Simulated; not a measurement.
Start from MgO in the rock salt structure (space group Fm-3m, No. 225).

Space group Fm-3m (No. 225); a = 4.254 Å, b = 4.254 Å, c = 4.254 Å, α = 90.00°, β = 90.00°, γ = 90.00°

```csv
atom,site,symmetry,x,y,z
O,4a,m-3m,0.0000,0.0000,0.0000
Mg,4b,m-3m,0.5000,0.5000,0.5000
```
(The calculation used a cell of 2 atoms; values per cell refer to that cell.)

The other end (x = 1) is CaO in the rock salt structure (space group Fm-3m, No. 225): 14.09 Å³/atom, gap 3.66 eV.

Method: DFT with PBE, PAW potentials and a 420 eV plane-wave cutoff, no spin-orbit coupling.

Ca replaces a fraction x of Mg; each row is one arrangement (x, atoms in the cell, starting space group or random), fully relaxed.

One change was made to it. Results:

| quantity | base | after |
|---|---|---|
| gap character (in this cell's own zone, which can be folded) | direct at Γ | direct at Γ |
| mean first-shell distances | – | Mg–O 2.220 Å (end compound 2.127 Å), Ca–O 2.351 Å (end compound 2.415 Å) |
| band gap | 4.46 eV | 4.13 eV |
| valence-band top at Γ (three highest levels, from the VBM) | 0.00, 0.00, 0.00 eV | 0.00, -0.03, -0.15 eV |

Q: Which of these changes matches the shifts?
A. x(Ca) = 0.667, 6 atoms, Immm
B. x(Ca) = 0.5, 8 atoms, Pmmn
C. x(Ca) = 0.25, 8 atoms, P4/mmm
D. x(Ca) = 0.5, 8 atoms, I4_1/amd
E. x(Ca) = 0.5, 4 atoms, R-3m

A: B, x(Ca) = 0.5, 8 atoms, Pmmn. For comparison, the band gap in the other runs: x(Ca) = 0.25, 8 atoms, P4/mmm gives 3.55 eV; x(Ca) = 0.667, 6 atoms, Immm gives 4.08 eV; x(Ca) = 0.5, 8 atoms, I4_1/amd gives 3.97 eV; x(Ca) = 0.5, 4 atoms, R-3m gives 4.21 eV.

These are small ordered cells, not random alloys; other orderings at the same x differ. No phonon test of stability was made. Labels are those of the standard path for the cell's own space group.
